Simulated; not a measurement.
ScCuO2: response to strain

The parent structure is ScCuO$_{2}$ (space group P6_3/mmc, No. 194; a = 3.2029 Å, c = 11.2843 Å). Axes: x lies along a and z along c of the hexagonal cell.

Strains are applied to the cell and any free atomic positions relax.

Computed with PBEsol, no spin-orbit coupling.

Notes on the quantities. energy relative to the base: free energy F.

```tsv
change	shortest interatomic distance	energy relative to the base	smallest direct gap
base	1.811 Å	0 meV/atom	2.33 eV
uniaxial strain ε_xx = +0.75 %	1.814 Å	+0.5 meV/atom	2.33 eV
uniaxial strain ε_xx = +1.50 %	1.816 Å	+1.9 meV/atom	2.34 eV
uniaxial strain ε_xx = +2.25 %	1.818 Å	+4.2 meV/atom	2.34 eV
uniaxial strain ε_xx = +3.00 %	1.820 Å	+7.3 meV/atom	2.34 eV
```

No phonon test of stability was made. No Hubbard U is applied. All final runs are without spin polarisation.
